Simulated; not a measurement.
# Response to strain in BP

Base system: BP in the zinc blende structure (space group F-43m, No. 216; a = 4.4905 Å). Axes: x, y, z lie along the cube axes.

Strains are applied to the cell and any free atomic positions relax.

The values are results of DFT with LDA, PAW potentials and a 420 eV plane-wave cutoff, no SOC, not measurements.

Candidates:
(a) uniaxial strain ε_zz = −1.00 %
(b) uniaxial strain ε_zz = +0.50 %
(c) uniaxial strain ε_zz = −2.50 %
(d) uniaxial strain ε_zz = +3.00 %

Notes on the quantities. energy relative to the base: free energy F.

Problem. Order them by energy relative to the base, lowest first.

Solution. (b) uniaxial strain ε_zz = +0.50 % (+0.3 meV/atom), (a) uniaxial strain ε_zz = −1.00 % (+1.3 meV/atom), (c) uniaxial strain ε_zz = −2.50 % (+8.0 meV/atom), (d) uniaxial strain ε_zz = +3.00 % (+11 meV/atom)

Stability against distortions was not tested.
